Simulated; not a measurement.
# ZnS, response to strain

The reference is ZnS in the wurtzite structure (space group P6_3mc, No. 186; a = 3.845 Å, c = 6.305 Å). Axes: x lies along a and z along c of the hexagonal cell.

Strains are applied to the cell and any free atomic positions relax; under biaxial strain the out-of-plane vector relaxes too.

All numbers come from an electronic-structure code, PBE, PAW, cutoff 420 eV, no SOC.

Candidates:
(a) biaxial strain −3.00 %, plane normal [001], relaxed out of plane
(b) biaxial strain −1.80 %, plane normal [001], relaxed out of plane
(c) biaxial strain −1.20 %, plane normal [001], relaxed out of plane
(d) biaxial strain −2.40 %, plane normal [001], relaxed out of plane
(e) biaxial strain −0.60 %, plane normal [001], relaxed out of plane

Q: Order them by out-of-plane strain, lowest first.

A: (e) biaxial strain −0.60 %, plane normal [001], relaxed out of plane (+0.35 %), (c) biaxial strain −1.20 %, plane normal [001], relaxed out of plane (+0.70 %), (b) biaxial strain −1.80 %, plane normal [001], relaxed out of plane (+1.05 %), (d) biaxial strain −2.40 %, plane normal [001], relaxed out of plane (+1.41 %), (a) biaxial strain −3.00 %, plane normal [001], relaxed out of plane (+1.78 %)

Whether these cells are dynamically stable was not tested.
